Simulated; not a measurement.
# Harmonic thermodynamics of zinc blende MgSe

Per mole of formula units at the relaxed static volume; finite displacements on a 6×6×6 mesh, LDA functional, plane-wave PAW, k mesh 6×6×6; sums on an interpolated 12×12×12 mesh. The cell is a database entry relaxed within its symmetry; it need not be the phase found at ambient conditions. Dynamical quadrupoles are not included in the interpolation of the phonons between the solved wave vectors. Zero-point energy 6.86 kJ/mol.

```tsv
T (K)	F_vib (kJ/mol)	S (J/mol/K)	C_V (J/mol/K)
100	5.91	23.4	28.2
150	4.40	36.6	36.8
200	___	___	___
250	-0.36	57.5	44.2
300	-3.44	65.7	45.8
400	-10.71	79.1	47.5
600	-28.61	98.7	48.8
800	-49.82	112.8	49.3
1000	-73.52	123.8	49.5
```

Question: What belongs in the gaps?

Answer: 
- 200, F_vib (kJ/mol): 2.28
- 200, S (J/mol/K): 47.9
- 200, C_V (J/mol/K): 41.5

No phase change or melting is allowed for: the numbers belong to this structure as given.

The PAW data sets were generated under PBE and serve the other functionals too.
